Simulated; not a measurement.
## ZrC: energy against volume

ZrC (rock salt, Fm-3m, 12.723 Å³/atom at rest, cube axes along x, y and z) under an equal strain ε along all three axes. PBEsol in a plane-wave DFT program (PAW, default set), 420 eV, 21×21×21 Γ-centred mesh, Fermi-Dirac smearing 0.10 eV; ions are relaxed within the symmetry of each cell.

Here V stands for volume and E for E less E0.

| volume (Å³/atom) | E less E0 (meV/atom) | pressure (GPa) |
|---|---|---|
| 11.612 | ? | ? |
| 11.975 | 35.79 | 16.17 |
| 12.159 | 19.81 | 11.73 |
| 12.345 | 8.65 | 7.57 |
| 12.533 | 2.12 | 3.66 |
| 12.723 | 0.00 | 0.00 |
| 12.915 | 2.10 | -3.43 |
| 13.109 | 8.23 | -6.64 |
| 13.305 | 18.22 | -9.64 |
| 13.502 | 31.87 | -12.44 |

Problem. Fit E against V with the third-order Birch-Murnaghan form, a cubic in V^(-2/3), and predict the withheld value at V = 11.612.

Solution. With u = V^(-2/3) - 0.184, the rows have u = 0.007051, 0.005119, 0.003214, 0.001338, -0.000512, -0.002335, -0.004132, -0.005903, -0.007640. Least squares gives E = 0.151 + 631.85·u + 626558·u² + 80844·u³. Residuals (row less fit): 0.005, -0.005, -0.007, 0.002, 0.008, 0.009, -0.002, -0.017, 0.010; standard error 0.011 (degrees of freedom: 5). Its minimum lies at u = -0.000504, so V0 = (0.183496)^(-3/2) = 12.72. There d²E/du² = 1253000, so B0 = (4/9) × 12.72^(-7/3) × 1253000 × 0.160218 = 236 GPa (the last factor turns the table's units into GPa). At the withheld row, u = 0.011012, so E = 0.151 + 631.85 × 0.011012 + 626558 × 0.011012² + 80844 × 0.011012³ = 83.196 meV/atom. The calculation gives 83.16 meV/atom, 0.036 meV/atom below the prediction (0.0 % of the range of E in the table). The row lies outside the fitted rows, so this is an extrapolation. From the scatter of the fitted rows alone, a prediction at this place has a standard error of 0.055 meV/atom, so the miss is 0.7 times that.

In a metal these values are sensitive to mesh and smearing; energies are taken to zero smearing, stresses follow the free energy. Other structures, which can take over under pressure, weren't tried. Rows are the converged runs of the series near zero and its far end; series whose fitted rows scatter by over a few per cent of the range, as at a crossing or softening among them, aren't shown in this form.
